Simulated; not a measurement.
Levels about the gap of amorphous Zr₂₀O₄₅Nb₂ (67 atoms in a cell of 866 Å³, 5.23 g/cm³; zone centre alone, so wide bands show as single levels with stretches between that a denser mesh fills), at the geometry that PBE relaxed, where it gives -1.7 GPa on a denser mesh. The participation number counts the atoms over which a state spreads; weights are charges in smoothed Voronoi cells. The levels come from a single point, so bond lengths are those of that geometry. Method of the levels: PBE, scalar-relativistic without spin-orbit coupling. Sampling: the zone centre alone; Fermi-Dirac width 0.02 eV; no spin polarisation. At PBE the highest filled and lowest empty levels lie 2.98 eV apart at the zone centre. The levels at both edges of the gap spread over fewer atoms than most of those further from it, and the two lowest empty ones, with their largest weight on Nb, over the fewest.

Preparation: random packing, a CHGNet melt and quench, and a DFT relaxation. O atoms were pushed apart under 1.9 Å during the dynamics, to hinder bonds among them. The hot cell started wider than the set density and was brought back towards it in steps. It is the lowest in DFT energy of 2 quenches. It is a model cell: composition and starting density were chosen by hand, and all elements were melted together. No dispersion term was used. Its density started from a set value of 5.23 and ended at 5.23 g/cm³. The simulated quench (nominally 300 K/ps over its main leg) is rapid and tends to freeze in more defects than a deposited or slowly cooled glass has. Values belong to this one cell and scatter from quench to quench. The volume was held where the preparation left it, at a PBE pressure of -1.7 GPa (tension). Stress components on the final sampling reach 1.9 GPa. Cycles of charging lowered its energy after that relaxation.

```csv
"E - E(highest filled), eV",filling,participation number,largest on,weight O,weight Zr,weight Nb
-0.46,filled,20.1,"O, 3 neighbours",0.95,0.05,0.01
-0.40,filled,14.1,"O, 3 neighbours",0.96,0.03,0.01
-0.37,filled,22.3,"O, 3 neighbours",0.95,0.05,0.01
-0.26,filled,17.4,"O, 3 neighbours",0.95,0.05,0.01
-0.19,filled,9.0,"O, 2 neighbours",0.94,0.05,0.00
-0.09,filled,9.2,"O, 3 neighbours",0.95,0.04,0.01
0.00,filled,10.3,"O, 3 neighbours",0.94,0.06,0.00
2.98,empty,6.1,"Nb, 7 neighbours",0.34,0.15,0.51
3.10,empty,7.6,"Nb, 6 neighbours",0.34,0.21,0.44
3.31,empty,15.8,"Zr, 6 neighbours",0.34,0.50,0.15
3.45,empty,13.6,"Nb, 7 neighbours",0.35,0.42,0.23
3.55,empty,20.0,"Nb, 6 neighbours",0.35,0.45,0.20
3.66,empty,22.8,"Zr, 7 neighbours",0.35,0.53,0.12
3.70,empty,12.6,"Zr, 7 neighbours",0.32,0.64,0.05
```

Most localised among these is the empty level at +2.98 eV, on a Nb atom, which has 7 neighbours (O 1.93 Å, O 1.97 Å, O 1.98 Å, O 2.10 Å, O 2.11 Å, O 2.20 Å, O 2.32 Å).
